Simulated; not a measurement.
AlPd (model structure, Pm-3m, No. 221, 4 atoms in the cell)

These are PBEsol (plane waves, PAW) values and carry that method's errors.

Numerical settings: plane-wave cutoff 520 eV, 12×20×12 k mesh (along the axes of the cell as run), Fermi–Dirac smearing 0.05 eV, scalar-relativistic PAW data made under PBE.

Cell (relaxed at this level):

```
AlPd
1.0
    4.30211     0.00000     0.00000
    0.00000     3.04284     0.00000
    0.00000     0.00000     4.30210
Pd Al
2 2
Direct
  0.25000   0.00000   0.75000
  0.75000   0.00000   0.25000
  0.25000   0.50000   0.25000
  0.75000   0.50000   0.75000
```

| Quantity | Value |
|---|---|
| band gap | zero (no gap) |
| bulk modulus | 171 GPa |

Note: the bulk modulus is −V dP/dV from two relaxed cells at ±2 % in volume; the relaxation could raise the start's symmetry but not lower it, so the cell can be a saddle point.

Spin–orbit coupling is not included.

Computed values are for the static lattice.

It cost very roughly 6 core-minutes of CPU time.

A model structure was made by putting elements into a prototype or built by hand; it is no filed structure, need not be a known phase, and can be a saddle point held by its symmetry.
